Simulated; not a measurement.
The slab is beta-cristobalite SiO2(111) with single silanols, 2x2 cell, lowest Si atoms H-capped and held; cell 10.3 x 10.3 Å at 60°; in-plane lattice constant set by hand; about 7 Å thick over the host's atoms, 24 atoms held. Calculation: PBE-D3(BJ) (plane waves to 420 eV, PAW). k mesh 1 x 1 x 1. The slab states were run without spin polarisation. Results hold for this slab, coverage and mesh. No zero-point or entropy terms are included. Each state was relaxed from one prepared geometry.

End state of this step: BH3 exchanges a ligand with a surface O-H group and H2 forms. Atoms near the product:

```
atom   x (Å)  y (Å)   z (Å)
-----  -----  -----  ------
O(29)  5.907  5.206   7.492
H(49)  5.379  8.031   9.654
O(50)  7.655  4.230   9.223
H(51)  4.556  4.623  10.756
O(52)  2.551  4.262   9.221
H(53)  2.001  3.613   9.681
B(a0)  7.462  5.072  10.271
H(a1)  5.023  4.647  11.347
H(a2)  7.059  6.198  10.083
H(a3)  7.725  4.673  11.374
```

Question: What energy does it take to move H2 into the gas, one a cell, with the surface relaxed behind it, and what are its closest contacts before it leaves?

Answer: 0.08 eV. Its closest contacts to the rest of the cell: H(51)...O(52) 2.55 Å, H(a1)...B(a0) 2.70 Å, H(a1)...H(a3) 2.70 Å.

Here BH3 is the monomer. The cristobalite slab is an idealised model of a hydroxylated silica surface, not a relaxed bulk phase.
